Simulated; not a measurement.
Band offset of GaAs/CdS (110) on Ge by the potential line-up, from a (110) superlattice of 7 layers of GaAs and 7 of CdS (both in the zinc blende type), in-plane lattice that of Ge; the cell holds Ga7As7Cd7S7 (CdS held in this type, which need not be the stable form); the substrate's cell, relaxed on its own mesh, departs from cubic by 0.3 %. Offsets are the edge of CdS less that of GaAs.

Methods: PBE (plane waves to 420 eV, PAW); HSE06 (plane waves to 420 eV, PAW); HSE06 with spin-orbit coupling (plane waves to 420 eV, PAW). Geometries and values that name no level are of the first. Values not marked SOC have no spin–orbit coupling; PBE gaps are too small against experiment. Its k-point mesh 8×6×1, Fermi–Dirac width 0.01 eV. HSE06 ran on meshes of its own (4×3×1, 5×4×5, 4×3×4); its edges and gaps are taken over the mesh and over extra points off it, mostly where PBE has its edges.

```
quantity (eV)                                         GaAs    CdS
---------------------------------------------------  -----  -----
valence edge over the bulk's mean potential (HSE06)  1.178  0.566
conduction edge over the same (HSE06)                2.142  2.578
```

In the superlattice the mean electrostatic potential energy in CdS lies -0.621 eV against that in GaAs (PBE).

Question: Work out the offsets and the type of alignment.

Answer: Valence: 0.566 − (1.178) + (-0.621) = -1.23 eV. Conduction: 2.578 − (2.142) + (-0.621) = -0.18 eV. The junction is type II (staggered).
